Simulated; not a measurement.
Formation energy of the charge states of O interstitial in zinc-blende BN (start: void with 4N nearest; 64-site cell, 2×2×2 shifted sampling) against the Fermi level, B-rich (Δμ(O) = -3.95 eV, bounded by B2O3 (P3_121); only phases computed here count, gases as isolated molecules at 0 K). The numbers are results of PBE, PAW (plane waves to 420 eV), not measurements.

Charges with a result: +1, 0, −1, −2. Others weren't obtained, and one of them could lie lower, also by skipping a charge.

Set-up: 64-site cell; 2×2×2 shifted k-points; host gap 4.46 eV; charged states image-corrected; finite-size errors of tenths of an eV; flagged in the runs: a doubtful potential alignment, a strain field that reaches the edge of the cell.

| E_F − E_VBM (eV) | q = +1 | q = 0 | q = −1 | q = −2 |
|---|---|---|---|---|
| 0.00 | 9.89 | 10.62 | 16.17 | 19.56 |
| 0.56 | 10.44 | 10.62 | 15.62 | 18.45 |
| 1.12 | 11.00 | 10.62 | 15.06 | 17.33 |
| 1.67 | 11.56 | 10.62 | 14.50 | 16.22 |
| 2.23 | 12.12 | 10.62 | 13.94 | 15.10 |
| 2.79 | 12.68 | 10.62 | 13.39 | 13.98 |
| 3.35 | 13.23 | 10.62 | 12.83 | 12.87 |
| 3.90 | 13.79 | 10.62 | 12.27 | 11.75 |
| 4.46 | 14.35 | 10.62 | 11.71 | 10.64 |

Crossings of the lowest lines: (+1/0) at 0.73 eV.

With the Fermi level at the conduction-band edge (4.46 eV), q = −1 still lies above q = 0 (11.71 against 10.62 eV). Its extra electron is thus not bound against escape to the band edge, and may sit in the host's conduction band rather than on the defect.
